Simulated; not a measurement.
Input:

```
CELL_PARAMETERS angstrom
      4.16998     0.00000     0.00000
     -2.08499     3.61131     0.00000
      0.00000     0.00000     7.04812
ATOMIC_POSITIONS crystal
  Mg 0.66667 0.33333 0.50259
  Mg 0.33333 0.66667 0.00259
  Se 0.66667 0.33333 0.87241
  Se 0.33333 0.66667 0.37241
```

Calculation: PBEsol with spin-orbit coupling, rigid bands (plane waves, PAW). Condition of this run: uniaxial stress zz = -2 GPa (compression positive) (the target of the relaxation). How the cell was made: cell and atoms relaxed with PBEsol, then loaded as said.

Task: What conductivity effective mass do dilute holes have at 300 K?

Result: 0.91 (x), 0.91 (y), 3.4 (z) mₑ.

Task: What conductivity effective mass do dilute electrons have at 300 K?

Result: 0.20 (x), 0.20 (y), 0.178 (z) mₑ.

Task: And the band gap?

Result: 2.28 eV at this level; semilocal functionals usually fall short of the measured gap.

Rigid bands, one relaxation time for all states, no polarons.
